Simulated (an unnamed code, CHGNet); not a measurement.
## LaBr₃ (P6₃/m, No. 176): properties by level of theory

| level (code) | equilibrium lattice constant a (Å) | c axis length (Å) |
|---|---|---|
| CHGNet-r²SCAN | 8.107 | 4.500 |
| PBE (unnamed code) | 8.145 | 4.501 |
| PBEsol+SOC (unnamed code) | 7.925 | 4.451 |
| r²SCAN+rVV10 (unnamed code) | 7.967 | 4.506 |

The unnamed code's density-functional and Hartree–Fock values are scalar-relativistic unless marked +SOC, with PAW data made under PBE.

Computed values are for the static lattice.

The unnamed code is an electronic-structure program.
